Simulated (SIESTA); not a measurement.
## Convergence test for PdIn (P1, 2 atoms in the cell)

```yaml
crystal:
  lattice:
    - [3.25000, 0.00000, 0.00000]
    - [0.00000, 3.25000, 0.00000]
    - [0.00000, 0.00000, 3.25000]
  atoms:
    - { symbol: In, position: [0.49495, 0.50150, 0.49350] }
    - { symbol: Pd, position: [0.00505, 0.99850, 0.00650] }
```

Method of the run: GGA revPBE, numerical atomic orbitals TZP, PseudoDojo PBE standard norm-conserving potentials (rewritten from UPF to PSML) (SIESTA).

The starting cell has typed, rounded lattice constants, without a prior relaxation at this level. Its atoms were displaced at random from the sites of space group no. 221. Spin polarisation is off. Values carry the incompleteness of an atom-centred basis. In the base run, with a pressure of about 8 GPa the cell is away from its equilibrium volume at this level.

Held fixed: XC.functional = GGA; XC.authors = revPBE; potentials = PseudoDojo PBE standard; PAO.BasisSize = TZP; PAO.EnergyShift = 0.005 Ry; kgrid.MonkhorstPack = 10 10 10; OccupationFunction = FD; ElectronicTemperature = 1160.45 K; MaxSCFIterations = 150; SCF.Mixer.Method = Broyden; SCF.Mixer.Weight = 0.1; SCF.Mixer.History = 6; SCF.DM.Tolerance = 1.0E-04.

ΔF is the free energy per atom less that of the last row (600 Ry). MeshCutoff is a lower bound: SIESTA rounds the real-space grid up to a size its FFT allows (300 Ry ran at 339 Ry). Neighbouring rows with identical values ran on the same grid, so the agreement of the last three rows is no test of convergence.

```csv
MeshCutoff,ΔF (meV/atom),pressure (GPa),largest force (eV/Å)
120 Ry,-20.1,8.32,0.322
150 Ry,-20.1,8.32,0.322
180 Ry,-5.6,8.13,0.287
210 Ry,-5.6,8.13,0.287
240 Ry,-3.8,8.12,0.289
270 Ry,-1.89,8.14,0.289
300 Ry,-1.89,8.14,0.289
345 Ry,-0.86,8.08,0.289
390 Ry,-0.86,8.08,0.289
450 Ry,0.00,8.08,0.291
525 Ry,0.00,8.08,0.291
600 Ry,0.00,8.08,0.291
```

Pressure within 0.1 GPa of the last row: from MeshCutoff = 180 Ry on; the one before it is off by 0.24 GPa. The value it settles on is 8.08 GPa at this level of theory and with the other settings as held.

Energy within 10 meV/atom of the last row: from MeshCutoff = 180 Ry on; the one before it is off by 20 meV/atom.
